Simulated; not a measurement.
# Mo: energy against volume

Mo (bcc, Im-3m, 15.794 Å³/atom at rest, cube axes along x, y and z) under an equal strain ε along all three axes. PBE in a plane-wave DFT program (PAW, default set), 420 eV, 29×29×29 Γ-centred mesh, Fermi-Dirac smearing 0.10 eV; ions are relaxed within the symmetry of each cell.

Here V stands for volume and E for E less E0.

| volume (Å³/atom) | E less E0 (meV/atom) | pressure (GPa) |
|---|---|---|
| 14.415 | ? | ? |
| 14.866 | 48.86 | 17.85 |
| 15.094 | 26.97 | 12.94 |
| 15.325 | 11.73 | 8.33 |
| 15.559 | 2.84 | 4.03 |
| 15.794 | 0.00 | 0.00 |
| 16.033 | 2.93 | -3.76 |
| 16.273 | 11.35 | -7.27 |
| 16.516 | 25.00 | -10.53 |
| 16.761 | 43.61 | -13.57 |

Problem. Using the third-order Birch-Murnaghan form, a cubic in V^(-2/3), estimate the missing E at V = 14.415 from the other rows, showing the fit.

Solution. With u = V^(-2/3) - 0.159, the rows have u = 0.006401, 0.004731, 0.003081, 0.001452, -0.000143, -0.001726, -0.003276, -0.004807, -0.006314. Least squares gives E = 0.012 + 272.8·u + 1142997·u² + 991941·u³. Residuals (row less fit): 0.010, -0.021, -0.001, 0.019, 0.004, -0.011, 0.000, -0.002, 0.003; standard error 0.014 (degrees of freedom: 5). Its minimum lies at u = -0.000119, so V0 = (0.158881)^(-3/2) = 15.79. There d²E/du² = 2285000, so B0 = (4/9) × 15.79^(-7/3) × 2285000 × 0.160218 = 260 GPa (the last factor turns the table's units into GPa). At the withheld row, u = 0.009833, so E = 0.012 + 272.8 × 0.009833 + 1142997 × 0.009833² + 991941 × 0.009833³ = 114.151 meV/atom. The calculation gives 113.83 meV/atom, 0.321 meV/atom below the prediction (0.3 % of the range of E in the table). The row lies outside the fitted rows, so this is an extrapolation. From the scatter of the fitted rows alone, a prediction at this place has a standard error of 0.069 meV/atom, so the miss is 4.7 times that.

In a metal these values are sensitive to mesh and smearing; energies are taken to zero smearing, stresses follow the free energy. Other structures, which can take over under pressure, weren't tried. Rows are the converged runs of the series near zero and its far end; series whose fitted rows scatter by over a few per cent of the range, as at a crossing or softening among them, aren't shown in this form.
